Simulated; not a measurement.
Starting geometry of a relaxation of a model of amorphous silicon oxide (Si$_{24}$O$_{49}$), as a machine-learned potential (CHGNet) left it. It is a model cell: composition and starting density were chosen by hand, and all elements were melted together. Formal charges leave 2 holes over.

```
CELL_PARAMETERS angstrom
     10.32743     0.00000     0.00000
      0.00000    10.32743     0.00000
      0.00000     0.00000    10.32743
ATOMIC_POSITIONS crystal
  Si 0.32624 0.01721 0.07836
  Si 0.41497 0.37505 0.82208
  Si 0.81218 0.79770 0.10377
  Si 0.53768 0.43607 0.58243
  Si 0.47075 0.91527 0.39218
  Si 0.55998 0.11421 0.19577
  Si 0.91183 0.58194 0.90473
  Si 0.18388 0.89365 0.32622
  Si 0.01588 0.71679 0.63858
  Si 0.58757 0.82803 0.70741
  Si 0.83838 0.97388 0.64378
  Si 0.28018 0.82940 0.74007
  Si 0.93011 0.16920 0.84908
  Si 0.08530 0.51042 0.13531
  Si 0.98471 0.10402 0.40275
  Si 0.53244 0.79233 0.00461
  Si 0.31262 0.61465 0.97263
  Si 0.84936 0.08702 0.11773
  Si 0.65054 0.67250 0.48312
  Si 0.71047 0.38413 0.80146
  Si 0.22430 0.12715 0.82836
  Si 0.94851 0.68036 0.34875
  Si 0.44197 0.20092 0.42160
  Si 0.16961 0.32873 0.34864
  O  0.69645 0.13047 0.12155
  O  0.42835 0.46795 0.69321
  O  0.55218 0.22214 0.30927
  O  0.88418 0.03436 0.78205
  O  0.00392 0.64096 0.50055
  O  0.55361 0.54485 0.46963
  O  0.43101 0.13401 0.10676
  O  0.90967 0.09722 0.26295
  O  0.91304 0.83674 0.63095
  O  0.67935 0.95022 0.65590
  O  0.86266 0.77952 0.24978
  O  0.98048 0.62711 0.76730
  O  0.16447 0.77305 0.64888
  O  0.22925 0.96181 0.18889
  O  0.82305 0.27408 0.80024
  O  0.92529 0.17156 0.00772
  O  0.29869 0.23604 0.36327
  O  0.08667 0.77340 0.31900
  O  0.24853 0.98564 0.75810
  O  0.27435 0.72781 0.86510
  O  0.19832 0.46647 0.42189
  O  0.10780 0.00507 0.41062
  O  0.14578 0.37404 0.19601
  O  0.65236 0.69956 0.64195
  O  0.88209 0.06853 0.52107
  O  0.98657 0.55945 0.24841
  O  0.45037 0.05099 0.47601
  O  0.57052 0.80161 0.43328
  O  0.59906 0.81788 0.86377
  O  0.33596 0.23780 0.79884
  O  0.04541 0.25066 0.41014
  O  0.20631 0.60680 0.09025
  O  0.32992 0.46550 0.91985
  O  0.65378 0.78644 0.10357
  O  0.78882 0.64503 0.41711
  O  0.56783 0.34491 0.86685
  O  0.48705 0.29598 0.53450
  O  0.08097 0.19094 0.80060
  O  0.45739 0.65444 0.02304
  O  0.87535 0.70673 0.99251
  O  0.85628 0.94205 0.06102
  O  0.41886 0.90175 0.02189
  O  0.42882 0.83066 0.67975
  O  0.67990 0.41622 0.64991
  O  0.32578 0.85206 0.38570
  O  0.53765 0.96996 0.25849
  O  0.00549 0.49048 0.99701
  O  0.77529 0.50699 0.87578
  O  0.22665 0.08580 0.97953
```

Computed with PBE, scalar-relativistic without spin-orbit coupling (plane waves to 420 eV, PAW). Sampling: the zone centre alone; Fermi-Dirac width 0.02 eV; no spin polarisation. One k-point is coarse where levels lie close to the Fermi energy, as here: forces can move by some tenths of an eV/Å on a denser mesh. The cell is held.

Bonds are counted up to Si-Si 2.60 Å, Si-O 1.94 Å, O-O 1.58 Å. Two cations that share two anions don't count as bonded, nor two that share one unless they lie closer than Si-Si 2.38 Å.

Question: What does the relaxation do?

Answer: The energy falls by 3 meV/atom in 7 steps, and the largest force component goes from 1.37 to 0.017 eV/Å. The calculation finished and met its thresholds. Stress components of up to 5.2 GPa stay. Mean coordination at one set of cut-offs (metal atoms count anions alone where O, N, F or Cl are present): Si 4.04 to 4.04, O 1.98 to 1.98. A later run seeded with moments kept them and lay lower, so this end isn't the lowest state found.

Question: How do the atoms move (Å, apart from the cell's own change and a common shift)?

Answer: 
| atom | dx | dy | dz |
|---|---|---|---|
| O45 | -0.07 | -0.08 | 0.28 |
| O38 | 0.02 | -0.14 | -0.10 |
| O66 | 0.11 | 0.08 | -0.10 |
| O53 | 0.07 | -0.14 | 0.01 |
| O46 | -0.03 | 0.00 | -0.14 |
| O41 | -0.01 | 0.05 | 0.11 |
| O32 | -0.12 | 0.02 | -0.01 |
| O59 | 0.04 | 0.11 | -0.01 |
| O25 | -0.08 | 0.01 | -0.08 |
| Si24 | -0.04 | 0.03 | 0.09 |
| O31 | -0.09 | 0.03 | 0.04 |
| O63 | -0.06 | 0.03 | 0.06 |
| O71 | -0.02 | -0.08 | 0.02 |
| O36 | 0.07 | -0.04 | 0.05 |
| O43 | -0.02 | 0.03 | -0.08 |
| O30 | 0.06 | -0.02 | -0.05 |
| O64 | 0.08 | -0.01 | 0.03 |
| O42 | 0.04 | -0.06 | 0.04 |
| O61 | 0.07 | -0.01 | 0.03 |
| O49 | 0.00 | -0.08 | -0.02 |
| Si18 | -0.07 | 0.02 | -0.02 |
| O44 | -0.01 | 0.07 | 0.03 |
| Si9 | 0.04 | -0.03 | 0.06 |
| Si15 | -0.06 | -0.02 | -0.04 |
| O47 | 0.00 | 0.00 | 0.07 |
| O29 | -0.03 | -0.05 | 0.03 |
| O33 | 0.03 | -0.04 | 0.05 |
| O57 | -0.02 | 0.04 | -0.04 |
| Si6 | -0.05 | 0.03 | -0.03 |
| O73 | -0.01 | -0.05 | -0.04 |
| Si1 | 0.01 | -0.03 | -0.05 |
| O68 | 0.03 | 0.05 | 0.01 |
| O55 | -0.05 | -0.03 | 0.00 |
| Si8 | 0.02 | -0.01 | -0.05 |
| O26 | 0.03 | 0.04 | -0.03 |
| O58 | 0.02 | -0.05 | 0.02 |
| O34 | 0.03 | -0.03 | 0.02 |
| O37 | 0.04 | -0.03 | -0.02 |
| O56 | -0.05 | -0.01 | -0.01 |
| O35 | 0.04 | 0.02 | -0.01 |
| Si7 | 0.02 | -0.03 | 0.03 |
| Si2 | -0.01 | 0.04 | -0.03 |
| O52 | 0.01 | 0.02 | -0.04 |
| Si14 | -0.01 | -0.04 | 0.01 |
| O62 | 0.00 | 0.04 | 0.01 |
| Si4 | 0.04 | 0.01 | -0.01 |
| O60 | -0.01 | 0.04 | -0.01 |
| O67 | 0.03 | 0.02 | 0.02 |
| Si10 | 0.02 | -0.03 | 0.02 |
| Si11 | 0.02 | -0.02 | 0.02 |
| Si17 | -0.03 | 0.03 | -0.01 |
| Si19 | -0.03 | 0.02 | -0.02 |
| O70 | -0.01 | 0.01 | -0.03 |
| O48 | 0.01 | -0.01 | -0.03 |
| Si23 | 0.02 | 0.02 | 0.02 |
| O72 | 0.00 | 0.03 | 0.02 |
| Si5 | 0.00 | 0.03 | -0.02 |
| Si12 | 0.01 | 0.03 | 0.00 |
| Si22 | 0.03 | -0.01 | -0.01 |
| O65 | -0.03 | 0.01 | 0.00 |
| O27 | -0.02 | 0.01 | -0.01 |
| Si20 | 0.00 | 0.03 | 0.01 |
| O50 | -0.02 | -0.02 | 0.00 |
| O54 | 0.00 | 0.02 | -0.02 |
| Si21 | 0.00 | 0.02 | -0.02 |
| Si16 | 0.02 | -0.02 | 0.00 |
| O28 | 0.02 | 0.02 | 0.00 |
| Si13 | 0.00 | 0.03 | 0.00 |
| Si3 | 0.00 | 0.00 | -0.03 |
| O39 | 0.00 | 0.02 | 0.01 |
| O40 | -0.02 | 0.01 | 0.01 |
| O69 | 0.00 | 0.02 | 0.00 |
| O51 | 0.01 | 0.01 | -0.01 |
